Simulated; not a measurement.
**What two layers a cell, second turned by 180° and shifted by 2(a₁+a₂)/3, start P6_3/mmc does to GaS**

The parent structure is GaS in the beta-GaS type structure (space group P6_3/mmc, No. 194; a = 3.534 Å, c = 15.041 Å).

One thing is altered: the layers are restacked (two layers a cell, second turned by 180° and shifted by 2(a₁+a₂)/3, start P6_3/mmc; shifts [u, v] are in units of the layer's in-plane vectors (at 120° in hexagonal layers), while a₁, a₂ are such vectors taken at 60°) and relaxed.

Computed with PBEsol-D3(BJ), PAW, 420 eV (scalar-relativistic without spin-orbit coupling). Settings: 11×11×3 k-points, 0.05 eV Fermi–Dirac smearing.

Volume per atom: 20.19 Å³ (base 20.34 Å³)
Lattice parameter a: 3.540 Å (base 3.534 Å)
C/a ratio: 4.205 (base 4.256)
Energy relative to the base (σ→0): 0 meV/atom
Band gap: 1.24 eV (base 1.29 eV)
Gap character (in this cell's own zone, which can be folded): indirect, Γ → L (base indirect, Γ → M)
Width of the top valence band: 2.41 eV (base 2.16 eV)
Gap between layers: 2.85 Å
Layer repeat distance: 7.44 Å

Gaps are read on the SCF mesh and a high-symmetry path. Relaxations keep the symmetry of their start, so a distortion to a lower symmetry or another phase is not found.
